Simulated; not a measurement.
The complex Ru vacancy + Ti on the Ru site in hcp Ru (the Ru site; Ru 2.72 Å away) and its isolated parts, neutral cells.

These are PBE, PAW (plane waves to 420 eV) values and carry that method's errors. Details: 48-site cell; 4×4×4 shifted k-points; no Hubbard U; energies good to tenths of an eV; the relaxation kept the symmetry of the starting site; flagged in the runs: for some of the defects a host that isn't quite at rest in this cell.

```csv
defect,charge,"E_f, elements as references (eV)"
Ru vacancy,0,2.78
Ti on the Ru site,0,-0.94
Ru vacancy + Ti on the Ru site [started at the Ru site; Ru 2.72 Å away],0,1.67
```

Binding energy, the parts less the complex: 2.78 + -0.94 − (1.67) = 0.17 eV, within the error of this cell, so no clear binding.
